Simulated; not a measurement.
**A computed series for GaCuSe2: response to strain**

Take GaCuSe2 in the chalcopyrite structure (space group I-42d, No. 122; a = 5.672 Å, c = 11.263 Å) as the base.

Strains are applied to the cell and any free atomic positions relax.

Method: plane-wave PAW DFT at the PBE level (unnamed code 420 eV), no spin-orbit coupling.

Notes on the quantities. energy relative to the base: free energy F.

```json
[
 {"isotropic strain (%)": "-3", "energy relative to the base (meV/atom)": "38.7"},
 {"isotropic strain (%)": "-2.25", "energy relative to the base (meV/atom)": "21.1"},
 {"isotropic strain (%)": "-1.5", "energy relative to the base (meV/atom)": "9.1"},
 {"isotropic strain (%)": "-0.75", "energy relative to the base (meV/atom)": "?"},
 {"isotropic strain (%)": "0", "energy relative to the base (meV/atom)": "0.0"}
]
```

Problem. Fit ΔE = Aε² + Bε³ (ε in %) to the rows shown and predict the withheld row.

Solution. Least squares on the printed values gives A = 3.78 and B = -0.17 meV/atom (largest residual 0.0 meV/atom); this predicts 2.2 meV/atom, and the run gives 2.2 meV/atom, in agreement.

No phonon test of stability was made. The final runs are not spin-polarised.
